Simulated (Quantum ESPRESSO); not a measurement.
Worked example: self-consistent single point of SiC (Imm2, 2 atoms in the cell) in Quantum ESPRESSO.

Computed with LDA (PZ), PSlibrary ultrasoft (LDA, semicore) pseudopotentials (plane waves; Quantum ESPRESSO).

The change in words: 1 x 1 x 1 supercell, one C atom moved by 0.02 angstrom along z. Reference geometry:
```yaml
crystal:
  lattice:
    - [0.00000, 2.19090, 2.19090]
    - [2.19090, 0.00000, 2.19090]
    - [2.19090, 2.19090, 0.00000]
  atoms:
    - { symbol: Si, position: [0.00000, 0.00000, 0.00000] }
    - { symbol: C, position: [0.25000, 0.25000, 0.25000] }
```

Reference input (self-consistent single point, DFT, LDA (PZ), plane waves, PSlibrary ultrasoft (LDA, semicore) pseudopotentials): ecutwfc = 50 Ry; ecutrho = 450 Ry; occupations = smearing; smearing = fd; degauss = 0.0036749 Ry; potentials = {Si: Si.pz-n-rrkjus_psl.1.0.0.UPF, C: C.pz-n-rrkjus_psl.1.0.0.UPF}; K_POINTS = automatic 10 10 10 0 0 0; conv_thr = 1e-08 Ry; mixing_beta = 0.7. This run's input differs from it in these lines:

```diff
@@ -26,3 +26,3 @@
 Si    0.0000000000    0.0000000000    0.0000000000
-C     0.2500000000    0.2500000000    0.2500000000
+C     0.2545640000    0.2545640000    0.2454360000
 K_POINTS {automatic}
```

Log, with long lists cut:

```
     Self-consistent Calculation

     iteration #  1     ecut=    50.00 Ry     beta= 0.70

     negative rho (up, down):  1.605E-04 0.000E+00

     total energy              =     -23.64916875 Ry
     estimated scf accuracy    <       0.45421725 Ry

     iteration #  2     ecut=    50.00 Ry     beta= 0.70

     negative rho (up, down):  9.038E-02 0.000E+00

     total energy              =     -23.66726841 Ry
     estimated scf accuracy    <       4.39393152 Ry

     iteration #  3     ecut=    50.00 Ry     beta= 0.70

     negative rho (up, down):  1.290E+01 0.000E+00

     total energy              =     118.73317743 Ry
   [... lines left out ...]

     iteration #100     ecut=    50.00 Ry     beta= 0.70
     c_bands:  2 eigenvalues not converged
     c_bands:  3 eigenvalues not converged
     c_bands:  3 eigenvalues not converged
     c_bands:  5 eigenvalues not converged
     c_bands:  3 eigenvalues not converged
   [... 19 lines left out ...]
     c_bands:  3 eigenvalues not converged
     c_bands:  4 eigenvalues not converged
     c_bands:  3 eigenvalues not converged
     c_bands:  4 eigenvalues not converged

     negative rho (up, down):  1.374E+03 0.000E+00

     total energy              = 8745807.71621986 Ry
     estimated scf accuracy    <17203140.74212576 Ry
     End of self-consistent calculation

     convergence NOT achieved after 100 iterations: stopping

   JOB DONE.
```

The run diverged and ended unconverged after 100 iterations, so its energies have no physical meaning. The undisplaced zincblende cell converged in 7 iterations at the same settings, to -23.822 Ry. The divergence is a numerical failure of this run, not a property of the slightly displaced crystal.  The full log also holds: “c_bands:  5 eigenvalues not converged”. The full log also holds: “c_bands:  2 eigenvalues not converged”.

The starting cell has typed, rounded lattice constants, without a prior relaxation at this level. Its lattice was rescaled by up to half a per cent. For this run, on top of that: 1 x 1 x 1 supercell, one C atom moved by 0.02 angstrom along z.

Cost on one core of a shared machine: roughly 10 min.
